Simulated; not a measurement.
Method: r2SCAN+rVV10, spin-orbit coupling left out.

One of the cells below gave these results:

- Band gap: 0.93 eV
- Gap character (in this cell's own zone, which can be folded): indirect, T–H₂ (21 % along) → k = (0.133, -0.200, -0.200) in the run's primitive reciprocal basis

Cell A:

```xyz
2
Lattice="3.5876 0.0000 0.0000 -1.7938 3.1070 0.0000 0.0000 0.0000 4.5130" Properties=species:S:1:pos:R:3 pbc="T T T"
As     1.7938     1.0357     1.5741
As     0.0000     2.0713     2.9389
```

Cell B:

```xyz
2
Lattice="1.8805 1.0857 3.5783 -1.8805 1.0857 3.5783 0.0000 -2.1714 3.5783" Properties=species:S:1:pos:R:3 pbc="T T T"
As     0.0000     0.0000     2.9415
As     0.0000     0.0000     7.7936
```

Cell C:

```xyz
2
Lattice="1.7804 1.0279 5.4030 -1.7804 1.0279 5.4030 0.0000 -2.0558 5.4030" Properties=species:S:1:pos:R:3 pbc="T T T"
As     0.0000     0.0000    10.1183
As     0.0000     0.0000     6.0907
```

Q: Which cell is it?

A: Cell C, As (space group R-3m, No. 166) in a hypothetical stacking, with the puckered layers much further apart than in grey arsenic. The others: cell A, another hypothetical stacking, has band gap zero; cell B, the real grey arsenic structure (also R-3m), has band gap zero.

Gaps are Kohn–Sham eigenvalue differences; semilocal functionals usually give less than the measured gap. Relaxations can't break the symmetry they start with, and stability was not tested. k-point labels follow each cell's own Brillouin zone.
